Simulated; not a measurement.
The cell is built on a prototype and need not be the phase stable at ambient conditions.

By r2SCAN, the system below comes out a metal.

The ballistic (Sharvin) conductance counts the channels at the Fermi level: G/A = (e²/h) × channels of both spins per area.

Consider the following.

```
CELL_PARAMETERS angstrom
      3.47631     0.00000     0.00000
     -1.73816     3.01057     0.00000
      0.00000     0.00000     5.89902
ATOMIC_POSITIONS crystal
  N  0.00000 0.00000 0.00000
  Y  0.33333 0.66667 0.22522
  Y  0.66667 0.33333 0.77478
```

Space group of this cell: P-3m1, anti-CdI2 type. The cell was relaxed by PBE-D3(BJ); by r2SCAN its mean pressure is 2.8 GPa.

The current flows along the normal of the first two printed cell vectors. No spin-orbit coupling; the value is a mean over 0.1 eV about the Fermi level.

Q: State the ballistic conductance per area according to the program with r2SCAN.

A: 0.48 × 10¹⁵ S/m² for both spins.
